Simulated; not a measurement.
A structure of corundum (0 0 1) on alpha Ga2O3 (0 0 1) (film strained to the substrate, Ga- and Al-terminated faces) off equilibrium, with film and substrate not yet bonded: an empty gap parts them at both interfaces of the periodic cell:

```
CELL_PARAMETERS angstrom
      5.05783     0.00000    -0.00048
     -2.52892     4.38021    -0.00017
      0.84012    -0.00283    29.93331
ATOMIC_POSITIONS crystal
  Ga 0.96825 0.99959 0.19007
  Ga 0.64822 0.33228 0.10830
  Ga 0.30449 0.66574 0.17056
  Ga 0.62588 0.33316 0.24499
  O  0.66733 0.99875 0.14165
  O  0.28423 0.30713 0.14172
  O  0.60039 0.66770 0.21805
  O  0.29563 0.96833 0.21807
  O  0.99492 0.36292 0.21806
  O  0.97575 0.68998 0.14165
  Ga 0.61045 0.33317 0.34119
  Ga 0.28912 0.66667 0.26676
  Ga 0.94688 0.00007 0.32168
  Ga 0.26695 0.66674 0.40345
  O  0.31478 0.33203 0.29370
  O  0.92018 0.63677 0.29371
  O  0.24786 0.99967 0.37010
  O  0.93917 0.30819 0.37006
  O  0.63066 0.69131 0.37010
  O  0.61948 0.03133 0.29370
  Ga 0.32233 0.66512 0.06073
  Ga 0.93122 0.99939 0.41582
  Ga 0.59252 0.33298 0.45103
  Ga 0.98301 0.99857 0.09592
  O  0.95453 0.67970 0.44572
  O  0.57889 0.97181 0.44573
  O  0.96036 0.31839 0.06605
  O  0.66815 0.65061 0.06605
  O  0.33581 0.02617 0.06607
  O  0.24665 0.34726 0.44569
  Al 0.56321 0.08350 0.61502
  Al 0.23582 0.41675 0.57846
  Al 0.89787 0.75014 0.60550
  Al 0.21981 0.41687 0.67787
  O  0.24553 0.07600 0.57934
  O  0.88523 0.40702 0.57935
  O  0.19653 0.74414 0.64876
  O  0.89727 0.06172 0.64871
  O  0.57973 0.44491 0.64872
  O  0.57638 0.76755 0.57933
  Al 0.20579 0.41697 0.76601
  Al 0.88406 0.75025 0.69319
  Al 0.54235 0.08361 0.74570
  Al 0.86396 0.75070 0.81853
  O  0.91115 0.41838 0.72050
  O  0.51654 0.71868 0.72050
  O  0.83692 0.08204 0.79125
  O  0.53652 0.38718 0.79124
  O  0.23155 0.78202 0.79124
  O  0.21144 0.11352 0.72049
  Al 0.84949 0.75157 0.90628
  Al 0.52814 0.08418 0.83378
  Al 0.18442 0.41792 0.89680
  Al 0.51169 0.08480 0.93284
  O  0.55122 0.75748 0.86304
  O  0.16859 0.05657 0.86306
  O  0.50194 0.42562 0.93240
  O  0.17105 0.73406 0.93243
  O  0.86275 0.09498 0.93239
  O  0.85031 0.43933 0.86300
```

Level of theory: PBE (plane waves to 420 eV, PAW). Spin–orbit coupling is left out; the runs are not spin-polarised. Its k-point mesh 5×5×1, Fermi–Dirac width 0.05 eV.

Problem. What forces act on the atoms (eV/Å, in the order given), and what is the pressure?

Solution. 
```json
[
 {"atom": "Ga1", "Fx": "0.003", "Fy": "-0.005", "Fz": "-0.013"},
 {"atom": "Ga2", "Fx": "0.009", "Fy": "0.007", "Fz": "0.050"},
 {"atom": "Ga3", "Fx": "0.001", "Fy": "0.001", "Fz": "0.096"},
 {"atom": "Ga4", "Fx": "0.002", "Fy": "-0.003", "Fz": "-0.020"},
 {"atom": "O5", "Fx": "-0.021", "Fy": "0.102", "Fz": "-0.006"},
 {"atom": "O6", "Fx": "0.099", "Fy": "-0.045", "Fz": "-0.025"},
 {"atom": "O7", "Fx": "0.037", "Fy": "0.017", "Fz": "-0.001"},
 {"atom": "O8", "Fx": "-0.034", "Fy": "0.020", "Fz": "-0.004"},
 {"atom": "O9", "Fx": "-0.003", "Fy": "-0.043", "Fz": "-0.001"},
 {"atom": "O10", "Fx": "-0.079", "Fy": "-0.034", "Fz": "-0.009"},
 {"atom": "Ga11", "Fx": "0.001", "Fy": "0.003", "Fz": "-0.103"},
 {"atom": "Ga12", "Fx": "0.002", "Fy": "-0.002", "Fz": "0.010"},
 {"atom": "Ga13", "Fx": "0.006", "Fy": "-0.001", "Fz": "0.005"},
 {"atom": "Ga14", "Fx": "-0.005", "Fy": "0.016", "Fz": "-0.055"},
 {"atom": "O15", "Fx": "-0.036", "Fy": "-0.022", "Fz": "0.008"},
 {"atom": "O16", "Fx": "0.001", "Fy": "0.038", "Fz": "0.007"},
 {"atom": "O17", "Fx": "-0.012", "Fy": "-0.083", "Fz": "0.016"},
 {"atom": "O18", "Fx": "0.092", "Fy": "0.065", "Fz": "0.028"},
 {"atom": "O19", "Fx": "-0.101", "Fy": "0.029", "Fz": "0.014"},
 {"atom": "O20", "Fx": "0.037", "Fy": "-0.026", "Fz": "0.007"},
 {"atom": "Ga21", "Fx": "0.011", "Fy": "-0.124", "Fz": "0.276"},
 {"atom": "Ga22", "Fx": "-0.010", "Fy": "-0.026", "Fz": "-0.067"},
 {"atom": "Ga23", "Fx": "0.112", "Fy": "-0.041", "Fz": "-0.286"},
 {"atom": "Ga24", "Fx": "-0.021", "Fy": "-0.003", "Fz": "0.054"},
 {"atom": "O25", "Fx": "-0.015", "Fy": "-0.034", "Fz": "0.134"},
 {"atom": "O26", "Fx": "-0.021", "Fy": "0.016", "Fz": "0.115"},
 {"atom": "O27", "Fx": "-0.011", "Fy": "0.023", "Fz": "-0.123"},
 {"atom": "O28", "Fx": "-0.038", "Fy": "0.001", "Fz": "-0.131"},
 {"atom": "O29", "Fx": "0.050", "Fy": "-0.005", "Fz": "-0.244"},
 {"atom": "O30", "Fx": "0.021", "Fy": "0.026", "Fz": "0.275"},
 {"atom": "Al31", "Fx": "0.009", "Fy": "-0.011", "Fz": "-0.113"},
 {"atom": "Al32", "Fx": "-0.065", "Fy": "0.047", "Fz": "0.095"},
 {"atom": "Al33", "Fx": "-0.006", "Fy": "0.004", "Fz": "-0.142"},
 {"atom": "Al34", "Fx": "0.001", "Fy": "0.000", "Fz": "0.029"},
 {"atom": "O35", "Fx": "-0.036", "Fy": "0.137", "Fz": "-0.187"},
 {"atom": "O36", "Fx": "0.042", "Fy": "0.000", "Fz": "-0.176"},
 {"atom": "O37", "Fx": "0.014", "Fy": "0.119", "Fz": "0.014"},
 {"atom": "O38", "Fx": "-0.105", "Fy": "-0.038", "Fz": "0.026"},
 {"atom": "O39", "Fx": "0.093", "Fy": "-0.082", "Fz": "0.029"},
 {"atom": "O40", "Fx": "-0.013", "Fy": "-0.141", "Fz": "-0.133"},
 {"atom": "Al41", "Fx": "-0.004", "Fy": "0.003", "Fz": "0.062"},
 {"atom": "Al42", "Fx": "0.009", "Fy": "-0.002", "Fz": "0.058"},
 {"atom": "Al43", "Fx": "-0.006", "Fy": "-0.003", "Fz": "-0.075"},
 {"atom": "Al44", "Fx": "0.001", "Fy": "-0.008", "Fz": "-0.041"},
 {"atom": "O45", "Fx": "-0.106", "Fy": "-0.003", "Fz": "-0.003"},
 {"atom": "O46", "Fx": "0.036", "Fy": "0.099", "Fz": "-0.002"},
 {"atom": "O47", "Fx": "0.097", "Fy": "0.021", "Fz": "-0.001"},
 {"atom": "O48", "Fx": "-0.057", "Fy": "0.092", "Fz": "0.002"},
 {"atom": "O49", "Fx": "-0.043", "Fy": "-0.096", "Fz": "-0.002"},
 {"atom": "O50", "Fx": "0.061", "Fy": "-0.086", "Fz": "-0.004"},
 {"atom": "Al51", "Fx": "-0.026", "Fy": "-0.002", "Fz": "0.162"},
 {"atom": "Al52", "Fx": "0.000", "Fy": "-0.001", "Fz": "-0.013"},
 {"atom": "Al53", "Fx": "0.011", "Fy": "-0.022", "Fz": "0.112"},
 {"atom": "Al54", "Fx": "0.018", "Fy": "0.122", "Fz": "-0.077"},
 {"atom": "O55", "Fx": "-0.023", "Fy": "-0.115", "Fz": "-0.034"},
 {"atom": "O56", "Fx": "-0.084", "Fy": "0.055", "Fz": "-0.031"},
 {"atom": "O57", "Fx": "0.034", "Fy": "-0.052", "Fz": "0.127"},
 {"atom": "O58", "Fx": "0.093", "Fy": "0.090", "Fz": "0.212"},
 {"atom": "O59", "Fx": "-0.133", "Fy": "-0.049", "Fz": "0.117"},
 {"atom": "O60", "Fx": "0.110", "Fy": "0.057", "Fz": "-0.018"}
]
```

Pressure: -3.72 GPa.
